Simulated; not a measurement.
## BeSe: energy against volume

BeSe (zinc blende, F-43m, 16.403 Å³/atom and stress up to 0.01 GPa in the relaxed cell, cube axes along x, y and z) under an equal strain ε along all three axes. LDA in a plane-wave DFT program (PAW, default set), 420 eV, 11×11×11 Γ-centred mesh, Fermi-Dirac smearing 0.05 eV; ions are relaxed, or left where forces stay under 0.02 eV/Å, within the symmetry of each cell.

Here V stands for volume and E for E less E0.

```
volume (Å³/atom)  E less E0 (meV/atom)  pressure (GPa)
----------------  --------------------  --------------
14.9704                              ?               ?
15.4382                          16.34            5.71
15.6757                           9.05            4.15
15.9156                           3.96            2.67
16.1580                           0.97            1.29
16.4028                           0.00           -0.01
16.6501                           0.96           -1.23
16.8998                           3.78           -2.37
17.1521                           8.37           -3.44
17.4068                          14.65           -4.45
```

The 9 complete rows are fitted with the third-order Birch-Murnaghan form, a cubic in V^(-2/3), E against V. With u = V^(-2/3) - 0.155, the rows have u = 0.006288, 0.004655, 0.003046, 0.001462, -0.000099, -0.001636, -0.003151, -0.004644, -0.006114. Least squares gives E = 0.004 + 72.9·u + 402687·u² - 175679·u³. Residuals (row less fit): -0.001, -0.001, 0.003, -0.001, -0.001, -0.003, 0.002, 0.002, -0.001; standard error 0.003 (degrees of freedom: 5). Its minimum lies at u = -0.000091, so V0 = (0.154909)^(-3/2) = 16.40. There d²E/du² = 805500 and d³E/du³ = -1054000, so B0 = (4/9) × 16.40^(-7/3) × 805500 × 0.160218 = 83.9 GPa (the last factor turns the table's units into GPa), and B0' = 4 + (2/3) × 0.154909 × (-1054000)/805500 = 3.9. B0' rests on the cubic coefficient alone and has a standard error well below 0.1 from these residuals.

Q: Estimate the missing E (V = 14.9704); what did the run itself give?

A: u = 0.009631, so E = 0.004 + 72.9 × 0.009631 + 402687 × 0.009631² - 175679 × 0.009631³ = 37.901 meV/atom. The calculation gives 37.92 meV/atom, 0.019 meV/atom above the prediction (0.1 % of the range of E in the table). The row lies outside the fitted rows, so this is an extrapolation. The scatter of the fitted rows lies at the last printed digit.

Other structures, which can take over under pressure, weren't tried. The same form fitted to the pressure column gives B0' = 3.9; series where the two differ by over 0.4 aren't shown. Rows are the converged runs of the series near zero and its far end, less any whose ions stayed unrelaxed beside relaxed ones; series whose fitted rows scatter by over a few per cent of the range, as at a crossing or softening among them, aren't shown in this form.
